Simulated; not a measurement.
Start of a relaxation of zinc blende CdTe, (110) cell, strained to Sn -3.0% (held in plane at the lattice of Sn strained by -3 %) (the substrate's cell is 0.1 % off cubic on its mesh, so the two in-plane strains differ):

```
CELL_PARAMETERS angstrom
      4.56908     0.00000     0.00000
      0.00000     6.45244     0.00000
      0.00000     0.00000     4.77319
ATOMIC_POSITIONS crystal
  Cd 0.00000 0.00000 0.00000
  Te 0.50000 0.25000 0.00000
  Cd 0.50000 0.50000 0.50000
  Te 0.00000 0.75000 0.50000
```

Method: PBE (plane waves to 420 eV, PAW). Spin–orbit coupling is left out. Its k-point mesh 7×5×7, Fermi–Dirac width 0.01 eV.

Held fixed: cell quantities a, b, angles; free forces relaxed under 0.01 eV/Å.

Question: What does it relax into, and how much energy is released?

Answer: The energy falls by 0.014 eV, and the end has space group Imm2, which the start had and the run cannot lower.

```
CELL_PARAMETERS angstrom
      4.56908     0.00000     0.00000
      0.00000     6.45244     0.00000
      0.00000     0.00000     4.78659
ATOMIC_POSITIONS crystal
  Cd 0.00000 0.99525 0.00000
  Te 0.50000 0.25475 0.00000
  Cd 0.50000 0.49525 0.50000
  Te 0.00000 0.75475 0.50000
```
